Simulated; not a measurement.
Start from SnTe in the rock salt structure (space group Fm-3m, No. 225; a = 6.371 Å). Axes: x, y, z lie along the cube axes.

Method: r2SCAN, scalar-relativistic without spin-orbit coupling, earlier PAW set.

Before the change:

The band gap is 0.13 eV and the shortest interatomic distance is 3.186 Å.

The change: uniaxial stress, 3 GPa tension along x, with the cell free to relax against it and the atoms held at inversion centres by symmetry.

**Question.** What happens to the band gap, energy relative to the base, secant Young's modulus along x and shortest interatomic distance?

**Answer.** The band gap goes up by 0.01 eV, from 0.13 eV to 0.14 eV; the energy rises by 9.2 meV/atom; the secant Young's modulus along x amounts to 110 GPa; the shortest interatomic distance falls by 0.003 Å, from 3.186 Å to 3.183 Å.

With Te present, leaving out spin-orbit coupling can change the band edges. Load acts through the strain it causes; the cell is relaxed under it. Symmetry rules out a polar shift of Sn against Te, to which SnTe is prone and which tension favours. Stability under load was not tested beyond the relaxation. The zero or small gap of SnTe can change with the level of theory.
